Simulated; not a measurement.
TiN (rock salt; ideal stoichiometry), cell Ti32N32, with the crystal as the starting point, held near 7 GPa [in the run: it stayed crystalline; mean temperature 310 K (target 300 K)]; MD at a mean temperature of 310 K and a mean pressure of 7.4 GPa, 2.5 ps sampled (in preparation the cell's shape was held), k-points: one point, (1/4, 1/4, 1/4), no spin polarisation or spin-orbit coupling.

Prepared at the same level. The single k-point off the zone centre breaks the cell's symmetry and adds a spurious shear stress. The cell wasn't fully relaxed to the target pressure: the run's mean is 7.4 GPa. Nuclei are classical, so zero-point motion is missing. On the run's last frame a denser k-mesh moved the forces by 0.144 eV/Å rms, the static pressure by -0.16 GPa and the free energy by -2 meV/atom, which is about how far such values are converged. Warnings of the run: stress scf threshold loose, symmetry auto disabled.

Estimate the coordination of Ti (bonds up to N-Ti 2.90 Å); first peak of g(N-Ti); first peak of g(Ti-Ti); N-Ti-N angle that PBE returns for this input.


| Item | Result |
|---|---|
| coordination of Ti (bonds up to N-Ti 2.90 Å) | 6.00 (6-fold 100 %) |
| first peak of g(N-Ti) | 2.11 Å, height 12.2 |
| first peak of g(Ti-Ti) | 2.99 Å, height 10.3 |
| N-Ti-N angle | mean 107°, spread 34° (right and straight angles taken together); most frequent around a right angle |
